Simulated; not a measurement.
Start of a relaxation of Sc-slab on MoSSe (a run towards one local minimum of the spacing) (MoSSe trigonal-prismatic (1H); with Se of the lower layer towards Sc of the upper; layers strained to one cell):

```xyz
7
Lattice="3.2171 0.0000 0.0000 -1.6086 2.7861 0.0000 0.0000 0.0000 31.8000" Properties=species:S:1:pos:R:3 pbc="T T T"
S      1.6086     0.9287     9.0000
Mo     0.0000     1.8574    10.5300
Se     1.6086     0.9287    12.2500
Sc     0.0000     1.8574    15.1500
Sc     0.0000     0.0000    17.7000
Sc     0.0000     1.8574    20.2500
Sc     0.0000     0.0000    22.8000
```

Computed with PBE (plane waves to 420 eV, PAW). Spin–orbit coupling is left out; the runs are not spin-polarised. Its k-point mesh 15×15×1, Fermi–Dirac width 0.05 eV. A dipole correction is on.

No dispersion term is included. Held fixed: the whole cell; x and y of atoms 6, 7 are held; free forces relaxed under 0.012 eV/Å.

What does it relax into, and how much energy is released?

The energy falls by 0.391 eV, and the end has space group P3m1, which the start had and the run cannot lower; the largest move of an atom within the cell is 0.441 Å (Se3).

```xyz
7
Lattice="3.2171 0.0000 0.0000 -1.6086 2.7861 0.0000 0.0000 0.0000 31.8000" Properties=species:S:1:pos:R:3 pbc="T T T"
S      1.6086     0.9287     9.3432
Mo     0.0000     1.8574    10.8721
Se     1.6086     0.9287    12.6912
Sc     0.0000     1.8574    14.7702
Sc     0.0000     0.0000    17.3777
Sc     0.0000     1.8574    20.0246
Sc     0.0000     0.0000    22.6009
```
